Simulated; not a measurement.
## Effective masses and thermopower of zinc-blende AlN under load (space group I-4m2)

Input:

```
CELL_PARAMETERS angstrom
      0.00000     2.09895     2.27827
      2.09895     0.00000     2.27827
      2.09895     2.09895     0.00000
ATOMIC_POSITIONS crystal
  Al 0.00000 0.00000 0.00000
  N  0.25000 0.25000 0.25000
```

The numbers are results of r2SCAN with spin-orbit coupling, rigid bands (plane waves, PAW), not measurements. The cell is strained zinc blende, a metastable phase; AlN's stable phase at ambient conditions is wurtzite. Condition of this run: biaxial stress in (001) of 13.5 GPa (compression positive) (the target of the relaxation). Cell: cell and atoms relaxed with PBEsol, then loaded as said.

* **band gap**: 3.67 eV
* **electron conductivity mass (300 K, dilute)**: 0.39 (x), 0.39 (y), 0.37 (z) mₑ
* **hole conductivity mass (300 K, dilute)**: 0.81 (x), 0.81 (y), 2.3 (z) mₑ
* **effective density of states N_c (300 K)**: 1.2e19 cm⁻³
* **effective density of states N_v (300 K)**: 2.7e20 cm⁻³
* **density-of-states mass, electrons**: 0.61 mₑ
* **density-of-states mass, holes**: 4.8 mₑ
* **Seebeck coefficient, n-type 1e19 cm⁻³, 300 K**: -237 μV/K
* **best n-type power factor at 300 K for τ = 10 fs (best axis; densities from 1e16 to 1e21 cm⁻³ tried, whether or not they can be reached)**: 5.3 μW/(cm·K²) at 3e19 cm⁻³
* **Seebeck coefficient, p-type 1e19 cm⁻³, 300 K**: 497 μV/K

Rigid bands; masses and Seebeck coefficients take one relaxation time τ for all states and one kind of carrier; polarons and phonon drag are left out. Geometry: cell and atoms relaxed with PBEsol.
